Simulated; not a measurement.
# How a calculation on Mn₃Sn (P6_3/mmc, 8 atoms in the cell) responds to its settings

```xyz
8
Lattice="5.6889 0.0000 0.0000 -2.8445 4.9267 0.0000 0.0000 0.0000 4.5814" Properties=species:S:1:pos:R:3 pbc="T T T"
Mn     2.8445     3.3312     3.4361
Mn     0.0000     1.5956     1.1454
Mn    -1.4626     4.1290     1.1454
Mn     4.3071     0.7978     3.4361
Mn     1.3818     0.7978     3.4361
Mn     1.4626     4.1290     1.1454
Sn     2.8445     1.6422     1.1454
Sn     0.0000     3.2845     3.4361
```
Moments meant for the start (each program seeds them in its own way; μB, in the order of the atoms Mn Mn Mn Mn Mn Mn Sn Sn): 4.0 4.0 4.0 4.0 4.0 4.0 0.0 0.0.

Base run A: PBE, self-consistent single point.

Its settings: kpoints.mp_grid.grid = 5 5 5; hamiltonian.xc = pbe; hamiltonian.pseudopotentials = {kind: paw} (the program's default PAW files); magnetization.spin_polarized = true; scf.occupations.method = methfessel_paxton; scf.occupations.width = 0.0147 Ry.

The starting cell comes from a database of computed structures (which also holds hypothetical and non-ambient phases and stackings), without a prior relaxation at this level. Its lattice was rescaled by a random factor within 2.5 % of one. All runs are ferromagnetic, as started, whereas real Mn₃Sn is a non-collinear antiferromagnet; other orders were not searched systematically. The program warned that, by what it read of turns of the moments, another magnetic order lies lower. In the base run, with a pressure of about -5 GPa the cell is away from its equilibrium volume at this level. The program's pressure includes its estimate of the finite-basis (Pulay) stress.

ΔF is the free energy per atom less that of run A. All runs share the 5 × 5 × 5 mesh, whose convergence was not tested. In a metal, narrow smearing needs a denser mesh, so the small differences between the runs may partly be mesh error, and the narrowest width is not necessarily the most accurate.

Run A gave: pressure (GPa) -4.95; largest force (eV/Å) 0.029; size of the net moment (μB/atom) 2.39; TS (meV/atom) -3.0.

Runs:
- B: scf.occupations.width = 0.0001 Ry
- C: scf.occupations.width = 0.0007 Ry
- D: scf.occupations.width = 0.0018 Ry
- E: scf.occupations.width = 0.0037 Ry
- F: scf.occupations.width = 0.0073 Ry
- G: scf.occupations.width = 0.011 Ry
- H: scf.occupations.width = 0.022 Ry
- I: scf.occupations.width = 0.0367 Ry
- J: scf.occupations.width = 0.0588 Ry

**Question.** What does run F change against A?

**Answer.** The free energy is nearly the same (within 1 meV/atom), the pressure goes from -4.95 to -5.07 GPa, the largest force goes from 0.029 to 0.017 eV/Å and the size of the net moment moves little (2.39 to 2.38 μB/atom).

**Question.** What does run D change against A?

**Answer.** The free energy is nearly the same (within 1 meV/atom), the pressure goes from -4.95 to -5.17 GPa, the largest force goes from 0.029 to 0.003 eV/Å and the size of the net moment moves little (2.39 to 2.37 μB/atom).

**Question.** What does run H change against A?

**Answer.** The free energy goes up by 2.1 meV/atom, the pressure hardly changes (-4.95 to -4.89 GPa), the largest force goes from 0.029 to 0.023 eV/Å and the size of the net moment stays at 2.39 μB/atom.

```json
[
 {"run": "A", "ΔF (meV/atom)": "0.00", "pressure (GPa)": "-4.95", "largest force (eV/Å)": "0.029", "size of the net moment (μB/atom)": "2.39", "TS (meV/atom)": "-3.0"},
 {"run": "B", "ΔF (meV/atom)": "-0.60", "pressure (GPa)": "-5.16", "largest force (eV/Å)": "0.002", "size of the net moment (μB/atom)": "2.37", "TS (meV/atom)": "0.0"},
 {"run": "C", "ΔF (meV/atom)": "-0.61", "pressure (GPa)": "-5.16", "largest force (eV/Å)": "0.003", "size of the net moment (μB/atom)": "2.37", "TS (meV/atom)": "0.0"},
 {"run": "D", "ΔF (meV/atom)": "-0.61", "pressure (GPa)": "-5.17", "largest force (eV/Å)": "0.003", "size of the net moment (μB/atom)": "2.37", "TS (meV/atom)": "0.0"},
 {"run": "E", "ΔF (meV/atom)": "-0.67", "pressure (GPa)": "-5.17", "largest force (eV/Å)": "0.005", "size of the net moment (μB/atom)": "2.37", "TS (meV/atom)": "0.2"},
 {"run": "F", "ΔF (meV/atom)": "-0.82", "pressure (GPa)": "-5.07", "largest force (eV/Å)": "0.017", "size of the net moment (μB/atom)": "2.38", "TS (meV/atom)": "0.0"},
 {"run": "G", "ΔF (meV/atom)": "-0.59", "pressure (GPa)": "-5.00", "largest force (eV/Å)": "0.026", "size of the net moment (μB/atom)": "2.38", "TS (meV/atom)": "-1.3"},
 {"run": "H", "ΔF (meV/atom)": "2.1", "pressure (GPa)": "-4.89", "largest force (eV/Å)": "0.023", "size of the net moment (μB/atom)": "2.39", "TS (meV/atom)": "-7.9"},
 {"run": "I", "ΔF (meV/atom)": "7.9", "pressure (GPa)": "-4.95", "largest force (eV/Å)": "0.027", "size of the net moment (μB/atom)": "2.39", "TS (meV/atom)": "-13.2"},
 {"run": "J", "ΔF (meV/atom)": "14.4", "pressure (GPa)": "-4.98", "largest force (eV/Å)": "0.115", "size of the net moment (μB/atom)": "2.39", "TS (meV/atom)": "-16.9"}
]
```

Keys are those of the program.
